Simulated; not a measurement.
Starting structure for H on the 1x1 (0001) surface of PdCoO2 (cut with top plane Pd), one in a 1x1 cell, started at the site 'bridge Pd-Pd (span 2.9 Å)'.

Host crystal: PdCoO2, a metal or without a clear band gap (PBE).

```
CELL_PARAMETERS angstrom
      2.86231     0.00000     0.00000
     -1.43115     2.47883     0.00000
      0.00000     0.00000    31.00000
ATOMIC_POSITIONS crystal
  Pd 0.33333 0.66667 0.30562
  O  0.33333 0.66667 0.37288
  Co 0.00000 0.00000 0.40381
  O  0.66667 0.33333 0.43501
  Pd 0.66667 0.33333 0.50000
  O  0.66667 0.33333 0.56499
  Co 0.33333 0.66667 0.59619
  O  0.00000 0.00000 0.62712
  Pd 0.00000 0.00000 0.69438
  H  0.00000 0.50000 0.72663
```

Level of theory: PBE (plane waves to 420 eV, PAW).

Slab: 10 atoms, 12.1 Å thick at the start under the adsorbate; k 12x12x1, smearing 0.1 eV, dipole-corrected; 4 atoms held, the rest relaxed; held to the start's symmetry, so lower structures may exist; no spin (magnetic order not tried), no spin-orbit, no U, no dispersion correction. Held atoms (counted from 1): 1, 2, 3, 4.

Task: Which atoms move most when this structure relaxes, how far, and what energy is gained?

Result: the energy falls by 0.23 eV. At the end it is bonded to 3 Pd. In PBE it is, or lies within 0.03 eV of, the lowest of the starts that converged. Moves over a fifth of the largest (Å, atoms counted from 1):

```csv
atom,Δx,Δy,Δz
H10,0.70,0.41,-0.05
Pd9,-0.01,-0.01,0.20
```

Path of the relaxation:

```json
[
 {"step": "1", "E − E_final (eV)": "0.225", "largest force component (eV/Å)": "1.055"},
 {"step": "2", "E − E_final (eV)": "0.169", "largest force component (eV/Å)": "0.601"},
 {"step": "4", "E − E_final (eV)": "0.121", "largest force component (eV/Å)": "0.156"},
 {"step": "5", "E − E_final (eV)": "0.087", "largest force component (eV/Å)": "0.185"},
 {"step": "8", "E − E_final (eV)": "0.006", "largest force component (eV/Å)": "0.081"},
 {"step": "9", "E − E_final (eV)": "0.001", "largest force component (eV/Å)": "0.022"},
 {"step": "11", "E − E_final (eV)": "0.000", "largest force component (eV/Å)": "0.021"},
 {"step": "12", "E − E_final (eV)": "0.000", "largest force component (eV/Å)": "0.009"}
]
```
